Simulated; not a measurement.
# Point defect Ti interstitial in metastable TiSi2 (Cmcm)

The numbers are results of PBE, PAW (plane waves to 420 eV), not measurements. Details: 144-site cell; 3×3×4 shifted k-points; start: void with 5Si nearest; no Hubbard U; not converged in cell size; the relaxation kept the symmetry of the starting site; relaxed from one start, so a lower configuration may exist; flagged in the runs: a host that isn't quite at rest in this cell.

Neighbours after relaxation, in Å: of the Ti atom: Si 2.27, Si 2.27, Si 2.28, Si 2.28, Si 2.29, Ti 2.69.

Formation energies E_f are those of the neutral cell. Chemical conditions: Si-rich (Δμ(Ti) = -1.70 eV; only phases computed here count, gases as isolated molecules at 0 K); Ti-richest allowed (Δμ(Ti) = -1.40 eV, bounded by TiSi (Pnma); only phases computed here count, gases as isolated molecules at 0 K). Reference phases: Ti: hcp Ti.

The name describes the start; the neighbours show where the atoms ended.

```
charge         moment (μB)  largest move off a lattice site (Å)  E_f, Si-rich (eV)  E_f, Ti-richest allowed (eV)
------  ------------------  -----------------------------------  -----------------  ----------------------------
0       not spin-polarised                                 0.45               5.53                          5.23
```

Flagged in the runs: a host that isn't quite at rest in this cell.
